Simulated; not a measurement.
The parent structure is MgTe in the wurtzite structure (space group P6_3mc, No. 186; a = 4.608 Å, c = 7.501 Å). Axes: x lies along a and z along c of the hexagonal cell.

Computed with Kohn–Sham DFT with the PBE functional, run with PAW and 420 eV plane waves, no spin-orbit coupling.

Strains are applied to the cell and any free atomic positions relax; under biaxial strain the out-of-plane vector relaxes too.

One change was made to it. Results:

```csv
quantity,base,after
"pressure (mean of the normal stresses, compression positive)",0.00 GPa,2.10 GPa
volume per atom,34.49 Å³,32.50 Å³
```

Q: Which change produced these results?
A) biaxial strain −4.75 %, plane normal [001], relaxed out of plane
B) tensor shear ε_xy = −0.69 %
C) biaxial strain −1.65 %, plane normal [001], relaxed out of plane

A: A, biaxial strain −4.75 %, plane normal [001], relaxed out of plane. For comparison, the pressure in the other runs: biaxial strain −1.65 %, plane normal [001], relaxed out of plane gives 0.68 GPa; tensor shear ε_xy = −0.69 % gives -0.01 GPa.

No phonon test of stability was made.
